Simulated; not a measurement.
Base system: ZnGeP2 in the chalcopyrite structure (space group I-42d, No. 122).

```
ZnGeP2
1.0
   -2.71213     2.71213     5.35485
    2.71213    -2.71213     5.35485
    2.71213     2.71213    -5.35485
Zn Ge P
2 2 4
Direct
  0.00000   0.00000   0.00000
  0.75000   0.25000   0.50000
  0.50000   0.50000   0.00000
  0.25000   0.75000   0.50000
  0.87500   0.87334   0.49834
  0.12666   0.62500   0.00166
  0.37500   0.37666   0.50166
  0.62334   0.12500   0.99834
```

Cartesian axes are those of the cell as printed.

All numbers come from PBEsol (plane waves to 420 eV, PAW, spin-orbit coupling left out).

Modification: the cell is compressed by 3.00 % along z with no lateral relaxation, atoms relaxed at fixed cell.

Problem. Predict the stress tensor and what it implies for the stiffness.

Solution. Stress of the strained cell less that of the base (GPa, compression positive):
```
   2.03    0.00    0.00
   0.00    2.03    0.00
   0.00    0.00    4.05
```

Then −Δσ_ii/ε with ε = -0.0300 gives secant stiffness values (nonlinear terms included at this strain): C33 ≈ 135 GPa, C13 ≈ 68 GPa and C23 ≈ 68 GPa.

As a check, the harmonic strain energy −½ V₀ Δσ:ε is 7.5 meV/atom; the computed energy rise is 7.4 meV/atom.

No phonon test of stability was made.

The program is a code for electronic structure.
